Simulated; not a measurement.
Starting geometry of a relaxation of a model of amorphous Si20Al4O46, as a machine-learned potential (CHGNet) left it. It is a model cell: composition and starting density were chosen by hand, and all elements were melted together.

```
CELL_PARAMETERS angstrom
     10.08992     0.00000     0.00000
      0.00000    10.08992     0.00000
      0.00000     0.00000    10.08992
ATOMIC_POSITIONS crystal
  Si 0.48985 0.02505 0.74121
  Si 0.12171 0.23240 0.65124
  Si 0.41999 0.91572 0.46229
  Si 0.09415 0.44385 0.32649
  Si 0.04910 0.77011 0.07797
  Si 0.83728 0.64330 0.69625
  Si 0.31471 0.42611 0.51422
  Si 0.13917 0.89361 0.32611
  Si 0.91891 0.21678 0.47301
  Si 0.28246 0.16910 0.88416
  Si 0.57122 0.55144 0.03720
  Si 0.73706 0.90242 0.82302
  Si 0.85773 0.95548 0.37291
  Si 0.38515 0.45888 0.80154
  Si 0.79416 0.04827 0.09892
  Si 0.37702 0.39107 0.23191
  Si 0.67204 0.75632 0.45390
  Si 0.74847 0.16694 0.71201
  Si 0.89559 0.38694 0.80502
  Si 0.08403 0.06405 0.09126
  Al 0.52296 0.12350 0.23169
  Al 0.88835 0.52252 0.08703
  Al 0.73231 0.76091 0.15013
  Al 0.09195 0.58664 0.83676
  O  0.12130 0.67716 0.97686
  O  0.40996 0.99149 0.60543
  O  0.42184 0.24488 0.18440
  O  0.98954 0.51230 0.22650
  O  0.05386 0.92182 0.01944
  O  0.41669 0.40568 0.39015
  O  0.99911 0.88896 0.41017
  O  0.79475 0.75575 0.80612
  O  0.99231 0.33943 0.40318
  O  0.89256 0.70834 0.08781
  O  0.70429 0.70044 0.30884
  O  0.74961 0.66764 0.56342
  O  0.12672 0.77202 0.22054
  O  0.93331 0.13056 0.08912
  O  0.17210 0.13982 0.77009
  O  0.13763 0.03447 0.24250
  O  0.86286 0.11530 0.36094
  O  0.71900 0.48489 0.06601
  O  0.21354 0.39118 0.22717
  O  0.51309 0.78286 0.47894
  O  0.26780 0.87731 0.41934
  O  0.96701 0.46515 0.93182
  O  0.81029 0.01724 0.73321
  O  0.02553 0.35145 0.71197
  O  0.18435 0.50997 0.45143
  O  0.45667 0.50070 0.14382
  O  0.80904 0.25421 0.83641
  O  0.35884 0.30819 0.86183
  O  0.58765 0.15402 0.71617
  O  0.24647 0.53297 0.80782
  O  0.59812 0.71159 0.05407
  O  0.19583 0.15378 0.02042
  O  0.79299 0.24092 0.57408
  O  0.41278 0.46538 0.63857
  O  0.03044 0.13694 0.55878
  O  0.79344 0.49234 0.73929
  O  0.66801 0.13059 0.14548
  O  0.48276 0.01175 0.34927
  O  0.58086 0.89910 0.78468
  O  0.99815 0.64430 0.70244
  O  0.81134 0.92341 0.21393
  O  0.74056 0.90644 0.46836
  O  0.50887 0.51865 0.88820
  O  0.24471 0.28696 0.56425
  O  0.39337 0.05227 0.86806
  O  0.75707 0.94612 0.97901
```

Computed with PBE, scalar-relativistic without spin-orbit coupling (plane waves to 420 eV, PAW). Sampling: the zone centre alone; Fermi-Dirac width 0.02 eV; no spin polarisation. The cell may change its volume and shape.

Bonds are counted up to Si-Si 2.60 Å, Si-Al 2.55 Å, Si-O 1.92 Å, Al-Al 2.66 Å, Al-O 2.24 Å, O-O 1.58 Å. Two cations that share two anions don't count as bonded, nor two that share one unless they lie closer than Si-Si 2.38 Å, Si-Al 2.48 Å, Al-Al 2.59 Å.

Q: What does the relaxation do?

A: The energy falls by 22 meV/atom in 13 steps, and the largest force component goes from 0.27 to 0.026 eV/Å. The calculation finished and met its thresholds. The volume changes by +3.4 %, to 1062.0 Å³ (the energy change holds a step of up to some meV/atom where a fresh plane-wave basis is taken at the new cell). Stress components of up to 0.1 GPa stay. Mean coordination at one set of cut-offs (metal atoms count anions alone where O, N, F or Cl are present): Si 4.00 to 4.00, Al 3.75 to 3.75, O 2.07 to 2.07.

Q: How do the atoms move (Å, apart from the cell's own change and a common shift)?

A: 
```json
[
 {"atom": "O39", "dx": "-0.47", "dy": "0.73", "dz": "0.41"},
 {"atom": "O69", "dx": "-0.53", "dy": "0.09", "dz": "-0.63"},
 {"atom": "O27", "dx": "0.33", "dy": "0.03", "dz": "0.47"},
 {"atom": "O48", "dx": "-0.33", "dy": "0.38", "dz": "-0.21"},
 {"atom": "Si2", "dx": "-0.27", "dy": "0.44", "dz": "0.18"},
 {"atom": "O56", "dx": "0.37", "dy": "-0.24", "dz": "0.01"},
 {"atom": "O54", "dx": "-0.15", "dy": "-0.35", "dz": "0.19"},
 {"atom": "O60", "dx": "-0.26", "dy": "0.28", "dz": "0.20"},
 {"atom": "O63", "dx": "-0.26", "dy": "0.24", "dz": "0.19"},
 {"atom": "O68", "dx": "-0.10", "dy": "0.27", "dz": "0.27"},
 {"atom": "O62", "dx": "0.21", "dy": "-0.26", "dz": "-0.21"},
 {"atom": "O51", "dx": "-0.23", "dy": "0.19", "dz": "-0.25"},
 {"atom": "O32", "dx": "-0.23", "dy": "0.25", "dz": "-0.17"},
 {"atom": "O59", "dx": "-0.13", "dy": "0.27", "dz": "0.23"},
 {"atom": "O43", "dx": "0.09", "dy": "-0.30", "dz": "0.18"},
 {"atom": "O57", "dx": "-0.20", "dy": "-0.13", "dz": "-0.26"},
 {"atom": "O64", "dx": "-0.06", "dy": "0.18", "dz": "0.29"},
 {"atom": "O26", "dx": "0.15", "dy": "-0.17", "dz": "-0.27"},
 {"atom": "Si19", "dx": "-0.24", "dy": "0.23", "dz": "-0.07"},
 {"atom": "Si16", "dx": "0.14", "dy": "-0.12", "dz": "0.27"},
 {"atom": "O38", "dx": "0.22", "dy": "-0.21", "dz": "-0.11"},
 {"atom": "Si20", "dx": "0.22", "dy": "-0.20", "dz": "-0.08"},
 {"atom": "O58", "dx": "-0.05", "dy": "0.27", "dz": "0.14"},
 {"atom": "O40", "dx": "0.21", "dy": "-0.21", "dz": "-0.08"},
 {"atom": "Si3", "dx": "0.16", "dy": "-0.18", "dz": "-0.16"},
 {"atom": "Si1", "dx": "-0.20", "dy": "0.03", "dz": "-0.20"},
 {"atom": "O47", "dx": "-0.18", "dy": "0.20", "dz": "0.02"},
 {"atom": "O45", "dx": "0.10", "dy": "-0.23", "dz": "-0.09"},
 {"atom": "O53", "dx": "-0.21", "dy": "0.04", "dz": "-0.15"},
 {"atom": "O28", "dx": "0.18", "dy": "-0.12", "dz": "-0.15"},
 {"atom": "Si6", "dx": "-0.11", "dy": "0.19", "dz": "0.14"},
 {"atom": "O30", "dx": "0.09", "dy": "0.07", "dz": "0.23"},
 {"atom": "O61", "dx": "0.12", "dy": "-0.16", "dz": "-0.17"},
 {"atom": "Si18", "dx": "-0.16", "dy": "0.08", "dz": "-0.15"},
 {"atom": "O52", "dx": "0.21", "dy": "-0.05", "dz": "-0.04"},
 {"atom": "Al21", "dx": "0.20", "dy": "-0.06", "dz": "0.01"},
 {"atom": "Si12", "dx": "-0.16", "dy": "0.14", "dz": "-0.02"},
 {"atom": "O41", "dx": "0.15", "dy": "-0.14", "dz": "0.00"},
 {"atom": "Si15", "dx": "0.11", "dy": "-0.14", "dz": "-0.08"},
 {"atom": "O29", "dx": "0.15", "dy": "-0.11", "dz": "-0.06"},
 {"atom": "O50", "dx": "-0.01", "dy": "-0.12", "dz": "0.14"},
 {"atom": "Si8", "dx": "0.08", "dy": "-0.14", "dz": "-0.08"},
 {"atom": "O25", "dx": "0.18", "dy": "0.02", "dz": "0.03"},
 {"atom": "O67", "dx": "-0.07", "dy": "0.07", "dz": "0.15"},
 {"atom": "Si10", "dx": "-0.07", "dy": "0.12", "dz": "-0.11"},
 {"atom": "Si7", "dx": "0.01", "dy": "0.13", "dz": "0.11"},
 {"atom": "O33", "dx": "-0.09", "dy": "-0.08", "dz": "-0.12"},
 {"atom": "Si4", "dx": "0.06", "dy": "-0.14", "dz": "-0.06"},
 {"atom": "O55", "dx": "0.03", "dy": "-0.13", "dz": "0.10"},
 {"atom": "Si5", "dx": "0.13", "dy": "-0.05", "dz": "-0.07"},
 {"atom": "O35", "dx": "0.14", "dy": "0.00", "dz": "0.06"},
 {"atom": "Al23", "dx": "0.11", "dy": "-0.09", "dz": "0.04"},
 {"atom": "O44", "dx": "0.06", "dy": "-0.12", "dz": "-0.05"},
 {"atom": "Al24", "dx": "0.01", "dy": "-0.01", "dz": "0.15"},
 {"atom": "Si11", "dx": "-0.03", "dy": "-0.03", "dz": "0.13"},
 {"atom": "O66", "dx": "0.09", "dy": "-0.09", "dz": "-0.02"},
 {"atom": "Si13", "dx": "0.10", "dy": "-0.06", "dz": "-0.04"},
 {"atom": "O34", "dx": "0.06", "dy": "-0.09", "dz": "-0.06"},
 {"atom": "O42", "dx": "-0.03", "dy": "-0.01", "dz": "0.11"},
 {"atom": "O31", "dx": "0.10", "dy": "-0.05", "dz": "-0.04"},
 {"atom": "O49", "dx": "0.03", "dy": "-0.05", "dz": "-0.10"},
 {"atom": "Si17", "dx": "0.10", "dy": "-0.05", "dz": "-0.01"},
 {"atom": "O65", "dx": "0.08", "dy": "-0.06", "dz": "-0.04"},
 {"atom": "Si14", "dx": "-0.03", "dy": "-0.02", "dz": "0.10"},
 {"atom": "O70", "dx": "0.05", "dy": "-0.08", "dz": "-0.03"},
 {"atom": "Si9", "dx": "-0.06", "dy": "-0.06", "dz": "-0.05"},
 {"atom": "O46", "dx": "-0.09", "dy": "0.02", "dz": "-0.03"},
 {"atom": "O36", "dx": "0.09", "dy": "0.01", "dz": "0.01"},
 {"atom": "O37", "dx": "0.01", "dy": "-0.05", "dz": "-0.02"},
 {"atom": "Al22", "dx": "0.04", "dy": "-0.01", "dz": "-0.04"}
]
```
